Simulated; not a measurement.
# YN, response to strain

The reference is YN in the rock salt structure (space group Fm-3m, No. 225; a = 4.8957 Å). Axes: x, y, z lie along the cube axes.

Strains are applied to the cell and any free atomic positions relax; under biaxial strain the out-of-plane vector relaxes too.

Method: Kohn–Sham DFT with the r2SCAN functional, run with PAW and 500 eV plane waves, no spin-orbit coupling.

Notes on the quantities. in-plane stress: mean in-plane stress (compression positive).

```json
[
 {"variant": "biaxial strain −3.00 %, plane normal [001], relaxed out of plane", "in-plane stress": "+13.8 GPa", "ratio −ε⊥/ε∥": "0.55"},
 {"variant": "biaxial strain −2.50 %, plane normal [001], relaxed out of plane", "in-plane stress": "[?]", "ratio −ε⊥/ε∥": "0.54"},
 {"variant": "biaxial strain −2.00 %, plane normal [001], relaxed out of plane", "in-plane stress": "+8.6 GPa", "ratio −ε⊥/ε∥": "0.54"},
 {"variant": "biaxial strain −1.50 %, plane normal [001], relaxed out of plane", "in-plane stress": "+6.2 GPa", "ratio −ε⊥/ε∥": "0.53"},
 {"variant": "biaxial strain −1.00 %, plane normal [001], relaxed out of plane", "in-plane stress": "[?]", "ratio −ε⊥/ε∥": "0.53"},
 {"variant": "biaxial strain −0.50 %, plane normal [001], relaxed out of plane", "in-plane stress": "+1.9 GPa", "ratio −ε⊥/ε∥": "–"}
]
```

Q: Fill in the withheld entries from the trend.

A: 
- biaxial strain −2.50 %, plane normal [001], relaxed out of plane, in-plane stress: +11.1 GPa
- biaxial strain −1.00 %, plane normal [001], relaxed out of plane, in-plane stress: +4.0 GPa

Whether these cells are dynamically stable was not tested.
